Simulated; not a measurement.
**Response to strain in BaTe**

Take BaTe in the rock salt structure (space group Fm-3m, No. 225; a = 7.064 Å) as the base.

Strains are applied to the cell and any free atomic positions relax.

Method: PBE/PAW, without spin-orbit coupling.

| isotropic strain (%) | pressure (GPa) |
|---|---|
| -3 | 3.2 |
| -2.5 | 2.6 |
| -2 | 2.0 |
| -1 | ? |
| 0 | 0.0 |
| 0.5 | -0.4 |
| 2 | -1.5 |
| 2.5 | -1.8 |
| 3 | -2.1 |

Task: Fit P = P₀ − Bδ + Cδ² with δ = (1 + ε)³ − 1 to the rows shown and predict the withheld row.

Result: Least squares on the printed values gives P₀ = 0.0 GPa, B = 29.7 GPa, C = 76.3 GPa (largest residual 0.0 GPa); this predicts 1.0 GPa, and the run gives 0.9 GPa, in agreement.

Whether these cells are dynamically stable was not tested.
